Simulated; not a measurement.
PbI2, pressure series

The parent structure is PbI2 in the CdI2 type structure (space group P-3m1, No. 164; a = 4.560 Å, c = 7.054 Å).

Cell and atoms are relaxed at each pressure.

Method: r2SCAN+rVV10 (plane waves to 500 eV, PAW, no spin-orbit coupling).

Candidates:
(a) pressure 9 GPa
(b) pressure 18 GPa
(c) pressure 45 GPa
(d) pressure 1.8 GPa

Before the change:

- c/a ratio = 1.547

Question: Order them by c/a ratio, highest first.

Answer: (c) pressure 45 GPa (2.137), (b) pressure 18 GPa (1.745), (a) pressure 9 GPa (1.634), (d) pressure 1.8 GPa (1.538)

The mesh was chosen for an insulator and is coarse for the gapless case. From pressure 45 GPa on, the axis ratios lie over 15 % from the base's, so the cell there is far from its starting form. Load acts through the strain it causes; cell and atoms are relaxed under it. No phonon test of stability was made. Competing high-pressure phases were not computed. The final runs are not spin-polarised.

The program is an electronic-structure code.
